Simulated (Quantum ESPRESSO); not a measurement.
```xyz
16
Lattice="4.4022 0.0000 0.0000 0.0000 8.8044 0.0000 0.0000 0.0000 4.4022" Properties=species:S:1:pos:R:3 pbc="T T T"
Fe     3.7995     2.8038     1.5984
Fe     3.7995     7.2060     1.5984
Fe     2.8038     1.5984     3.7995
Fe     2.8038     6.0006     3.7995
Fe     1.5984     3.7995     2.8038
Fe     1.5984     8.2017     2.8038
Fe     0.6027     0.6027     0.6027
Fe     0.6027     5.0049     0.6027
Si     0.6986     1.5025     2.8997
Si     0.6986     5.9047     2.8997
Si     1.5025     2.8997     0.6986
Si     1.5025     7.3019     0.6986
Si     2.8997     0.6986     1.5025
Si     2.8997     5.1008     1.5025
Si     3.7036     3.7036     3.7036
Si     3.7036     8.1058     3.7036
```

Computed with PBE, PSlibrary ultrasoft (PBE) pseudopotentials (plane waves; Quantum ESPRESSO 7.5).

The set-up and first iterations of a Quantum ESPRESSO log for FeSi (P2_13, 16 atoms in the cell):

```
     file Fe.pbe-n-rrkjus_psl.1.0.0.UPF: wavefunction(s)  3D renormalized
     Found identity + (  0.0000 -0.5000  0.0000) symmetry
     This is a supercell, fractional translations are disabled
     G-vector sticks info
     --------------------
     sticks:   dense  smooth     PW     G-vecs:    dense   smooth      PW
     Sum        3637    2417    685               116445    63327    9477

     bravais-lattice index     =            0
     lattice parameter (alat)  =       8.3190  a.u.
     unit-cell volume          =    1151.4335 (a.u.)^3
     number of atoms/cell      =           16
     number of atomic types    =            2
     number of electrons       =        96.00
     number of Kohn-Sham states=           58
     kinetic-energy cutoff     =      55.0000  Ry
     charge density cutoff     =     330.0000  Ry
     scf convergence threshold =      1.0E-10
     mixing beta               =       0.3000
   [... lines left out ...]
         8        Fe     tau(   8) = (   0.1369100   1.1369100   0.1369100  )
         9        Si     tau(   9) = (   0.1587000   0.3413000   0.6587000  )
        10        Si     tau(  10) = (   0.1587000   1.3413000   0.6587000  )
        11        Si     tau(  11) = (   0.3413000   0.6587000   0.1587000  )
        12        Si     tau(  12) = (   0.3413000   1.6587000   0.1587000  )
        13        Si     tau(  13) = (   0.6587000   0.1587000   0.3413000  )
        14        Si     tau(  14) = (   0.6587000   1.1587000   0.3413000  )
        15        Si     tau(  15) = (   0.8413000   0.8413000   0.8413000  )
        16        Si     tau(  16) = (   0.8413000   1.8413000   0.8413000  )

     number of k points=    38  Marzari-Vanderbilt smearing, width (Ry)=  0.0037
                       cart. coord. in units 2pi/alat
        k(    1) = (   0.0000000   0.0000000   0.0000000), wk =   0.0266667
        k(    2) = (   0.0000000   0.0000000   0.2000000), wk =   0.0533333
        k(    3) = (   0.0000000   0.0000000   0.4000000), wk =   0.0533333
   [... 35 lines left out ...]

     Dense  grid:   116445 G-vectors     FFT dimensions: (  50, 100,  50)

     Smooth grid:    63327 G-vectors     FFT dimensions: (  40,  80,  40)

     Initial potential from superposition of free atoms

     starting charge      95.9914, renormalised to      96.0000
     Self-consistent Calculation

     iteration #  1     ecut=    55.00 Ry     beta= 0.30

     Threshold (ethr) on eigenvalues was too large:
     Diagonalizing with lowered threshold

     WARNING: integrated charge=    96.00001046, expected=    96.00000000

     total energy              =    -581.81461063 Ry
     estimated scf accuracy    <       0.68076329 Ry

     iteration #  2     ecut=    55.00 Ry     beta= 0.30
     Minimization algorithm failed to find Fermi energy: reverting to bisection
     Possible cause: smearing is larger than the electronic band-gap.

     total energy              =    -581.86741733 Ry
     estimated scf accuracy    <       0.21591357 Ry

     iteration #  3     ecut=    55.00 Ry     beta= 0.30

     WARNING: integrated charge=    96.00331357, expected=    96.00000000

     total energy              =    -581.85520560 Ry
     estimated scf accuracy    <       0.06355579 Ry
```

Problem. Will this run converge, and how will it end?

Solution. The run converged in 40 iterations. Its thresholds were met; that alone does not show that basis and mesh suffice. Warnings to mind: WARNING: integrated charge=    96.00001046, expected=    96.00000000; WARNING: integrated charge=    96.00331357, expected=    96.00000000; WARNING: integrated charge=    96.00311885, expected=    96.00000000. It ends on: free energy E − TS -7916.7715 eV; Fermi level (on the code's own zero) 14.44 eV; pressure 7.76 GPa; largest force (vector length) 0.080 eV/Å. The log goes on:

```
   [... 35 blocks of this kind left out ...]

     iteration # 39     ecut=    55.00 Ry     beta= 0.30
     Minimization algorithm failed to find Fermi energy: reverting to bisection
     Possible cause: smearing is larger than the electronic band-gap.

     total energy              =    -581.87197124 Ry
     estimated scf accuracy    <          6.6E-10 Ry

     iteration # 40     ecut=    55.00 Ry     beta= 0.30
     Minimization algorithm failed to find Fermi energy: reverting to bisection
     Possible cause: smearing is larger than the electronic band-gap.
     End of self-consistent calculation

     the Fermi energy is    14.4432 ev

!    total energy              =    -581.87197124 Ry
     estimated scf accuracy    <          4.9E-11 Ry
     smearing contrib. (-TS)   =       0.00066075 Ry
     internal energy E=F+TS    =    -581.87263199 Ry

     convergence has been achieved in  40 iterations

     Forces acting on atoms (cartesian axes, Ry/au):

     atom    1 type  1   force =    -0.00176109    0.00183256   -0.00176652
     atom    2 type  1   force =    -0.00176074    0.00183388   -0.00176639
     atom    3 type  1   force =     0.00176045   -0.00183388   -0.00176652
     atom    4 type  1   force =     0.00176082   -0.00183297   -0.00176629
     atom    5 type  1   force =    -0.00176041   -0.00183459    0.00176667
     atom    6 type  1   force =    -0.00175992   -0.00183320    0.00176655
     atom    7 type  1   force =     0.00176058    0.00183440    0.00176613
   [... lines left out ...]
     atom   16 type  2   force =     0.00012416    0.00010417    0.00010283

     Total force =     0.008772     Total SCF correction =     0.000006

          total   stress  (Ry/bohr**3)                   (kbar)     P=       77.64
   0.00052699  -0.00000000  -0.00000000           77.52       -0.00       -0.00
  -0.00000000   0.00052815   0.00000000           -0.00       77.69        0.00
  -0.00000000   0.00000000   0.00052828           -0.00        0.00       77.71

   JOB DONE.
```

For comparison: a first run was changed to give this one (1 x 2 x 1 supercell, mesh divided and rounded up; K_POINTS: automatic 5 5 5 0 0 0 → automatic 5 3 5 0 0 0), and from it to this one the free energy drops by 7.2 meV/atom, the pressure goes from 7.91 to 7.76 GPa and the largest force moves little (0.082 to 0.080 eV/Å). Both cells describe the same crystal, so these shifts are numerical. They are no measure of k-point convergence: the meshes differ along the doubled direction, but the first run also warned of an integrated charge of about 48.004 where 48 electrons were expected. With the Fermi level far from the code's zero, so small an excess of charge can shift the total energy by several meV/atom.

The starting cell comes from a database of computed structures (which also holds hypothetical and non-ambient phases and stackings), without a prior relaxation at this level. Spin polarisation is off. With a pressure of about 8 GPa the cell is away from its equilibrium volume at this level.

The run was DFT, PBE, plane waves, PSlibrary ultrasoft (PBE) pseudopotentials. Main settings of its input:

| key | value |
|---|---|
| ecutwfc | 55 Ry |
| ecutrho | 330 Ry |
| occupations | smearing |
| smearing | cold |
| degauss | 0.0036749 Ry |
| potentials | {Fe: Fe.pbe-n-rrkjus_psl.1.0.0.UPF, Si: Si.pbe-n-rrkjus_psl.1.0.0.UPF} |
| K_POINTS | automatic 5 3 5 0 0 0 |
| conv_thr | 1e-10 Ry |
| mixing_beta | 0.3 |
